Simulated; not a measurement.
Starting structure for the (211) surface of NbAs in its 1x1 cell (cut with top plane As, bottom plane Nb), outermost plane spacing 0.39 Å in the ideal cut.

```
CELL_PARAMETERS angstrom
      6.36848     0.00000     0.00000
     -2.84219     7.22889     0.00000
      0.00000     0.00000    26.50000
ATOMIC_POSITIONS crystal
  Nb 0.49021 0.64706 0.30623
  Nb 0.98162 0.29449 0.32076
  As 0.31229 0.89369 0.33054
  As 0.80370 0.54111 0.34507
  Nb 0.45585 0.23676 0.36435
  Nb 0.94727 0.88418 0.37888
  As 0.27794 0.48338 0.38865
  As 0.76935 0.13081 0.40318
  Nb 0.42150 0.82645 0.42246
  Nb 0.91291 0.47387 0.43699
  As 0.24359 0.07308 0.44677
  As 0.73500 0.72050 0.46130
  Nb 0.38715 0.41615 0.48058
  Nb 0.87856 0.06357 0.49511
  As 0.20924 0.66277 0.50489
  As 0.70065 0.31019 0.51942
  Nb 0.35280 0.00584 0.53870
  Nb 0.84421 0.65326 0.55323
  As 0.17488 0.25247 0.56301
  As 0.66630 0.89989 0.57754
  Nb 0.31845 0.59553 0.59682
  Nb 0.80986 0.24296 0.61135
  As 0.14053 0.84216 0.62112
  As 0.63194 0.48958 0.63565
  Nb 0.28409 0.18523 0.65493
  Nb 0.77551 0.83265 0.66946
  As 0.10618 0.43185 0.67924
  As 0.59759 0.07928 0.69377
```

These are PBE (plane waves to 420 eV, PAW) values and carry that method's errors.

Model: 28-atom slab, As14Nb14, 10.3 Å thick at the start (thin: gaps and levels are the slab's own), 7x5x1 mesh, Fermi-Dirac 0.1 eV, dipole correction, all atoms relaxed; no symmetry held; no spin, no spin-orbit, no U.

Task: Which atoms move most when this structure relaxes, how far, and what energy is gained?

Result: the energy falls by 2.31 eV. Moves over a fifth of the largest (Å, atoms counted from 1):

| atom | Δx | Δy | Δz |
|---|---|---|---|
| As27 | -0.25 | -1.53 | 0.67 |
| Nb1 | 0.24 | 0.52 | 0.52 |
| As4 | 0.17 | -0.08 | -0.31 |
| Nb26 | 0.07 | 0.25 | -0.25 |
| Nb2 | 0.13 | -0.26 | 0.19 |
| As28 | -0.17 | -0.28 | -0.11 |

Path of the relaxation:

```csv
step,E − E_final (eV),largest force component (eV/Å)
1,2.314,2.392
3,0.953,0.288
6,0.729,0.321
8,0.639,0.216
10,0.436,0.597
12,0.145,0.333
16,0.007,0.082
19,0.000,0.010
```
